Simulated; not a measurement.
A structure of MoTe2 on MoTe2 (MoTe2 trigonal-prismatic (1H)) off equilibrium:

```
CELL_PARAMETERS angstrom
      9.26968     0.00000     0.00000
     -4.63484     8.02778     0.00000
      0.00000     0.00000    28.49000
ATOMIC_POSITIONS crystal
  Te 0.23853 0.04822 0.30874
  Te 0.38097 0.47623 0.30863
  Te 0.52377 0.90474 0.30863
  Te 0.66667 0.33333 0.30870
  Te 0.80970 0.76147 0.30874
  Te 0.95178 0.19030 0.30874
  Te 0.09526 0.61903 0.30863
  Mo 0.19023 0.23870 0.37223
  Mo 0.33333 0.66667 0.37218
  Mo 0.47687 0.09549 0.37234
  Mo 0.61862 0.52313 0.37234
  Mo 0.76130 0.95153 0.37223
  Mo 0.90451 0.38138 0.37234
  Mo 0.04847 0.80977 0.37223
  Te 0.23868 0.04893 0.43568
  Te 0.38046 0.47645 0.43590
  Te 0.52355 0.90401 0.43590
  Te 0.66667 0.33333 0.43610
  Te 0.81025 0.76132 0.43568
  Te 0.95107 0.18975 0.43568
  Te 0.09599 0.61954 0.43590
  Te 0.33333 0.66667 0.56390
  Te 0.18975 0.95106 0.56432
  Te 0.47645 0.38046 0.56410
  Te 0.76132 0.81025 0.56432
  Te 0.61954 0.09599 0.56410
  Te 0.90401 0.52355 0.56410
  Te 0.04893 0.23868 0.56432
  Mo 0.38138 0.90451 0.62766
  Mo 0.23870 0.19023 0.62777
  Mo 0.52313 0.61862 0.62766
  Mo 0.80977 0.04847 0.62777
  Mo 0.66667 0.33333 0.62782
  Mo 0.95153 0.76130 0.62777
  Mo 0.09549 0.47687 0.62766
  Te 0.33333 0.66667 0.69130
  Te 0.19030 0.95178 0.69126
  Te 0.47623 0.38097 0.69137
  Te 0.76147 0.80970 0.69126
  Te 0.61903 0.09526 0.69137
  Te 0.90474 0.52377 0.69137
  Te 0.04822 0.23853 0.69126
```

All values below come from PBE+D3(BJ) (plane waves to 420 eV, PAW). Scalar-relativistic, without spin–orbit coupling; the runs are not spin-polarised. Its k-point mesh 4×4×1, Fermi–Dirac width 0.01 eV. A dipole correction is on.

**Question.** What forces act on the atoms (eV/Å, in the order given)?

**Answer.** 
```tsv
atom	Fx	Fy	Fz
Te1	0.003	0.000	-0.062
Te2	0.001	0.000	-0.068
Te3	0.000	0.001	-0.068
Te4	0.000	0.000	-0.071
Te5	-0.001	-0.003	-0.062
Te6	-0.002	0.003	-0.062
Te7	-0.001	-0.001	-0.068
Mo8	-0.012	0.003	-0.001
Mo9	0.000	0.000	-0.009
Mo10	-0.005	0.000	0.004
Mo11	0.003	0.004	0.004
Mo12	0.004	-0.012	-0.001
Mo13	0.002	-0.005	0.004
Mo14	0.008	0.009	-0.001
Te15	0.007	0.037	0.025
Te16	-0.020	0.022	0.127
Te17	-0.009	-0.028	0.127
Te18	0.000	0.000	0.152
Te19	0.029	-0.025	0.025
Te20	-0.036	-0.012	0.025
Te21	0.029	0.006	0.127
Te22	0.000	0.000	-0.152
Te23	0.007	-0.037	-0.025
Te24	0.029	-0.006	-0.127
Te25	-0.036	0.012	-0.025
Te26	-0.009	0.028	-0.127
Te27	-0.020	-0.022	-0.127
Te28	0.029	0.025	-0.025
Mo29	-0.005	0.000	-0.004
Mo30	0.008	-0.009	0.001
Mo31	0.002	0.005	-0.004
Mo32	0.004	0.012	0.001
Mo33	0.000	0.000	0.009
Mo34	-0.012	-0.003	0.001
Mo35	0.003	-0.004	-0.004
Te36	0.000	0.000	0.071
Te37	0.003	0.000	0.062
Te38	-0.001	0.001	0.068
Te39	-0.002	-0.003	0.062
Te40	0.000	-0.001	0.068
Te41	0.001	0.000	0.068
Te42	-0.001	0.003	0.062
```
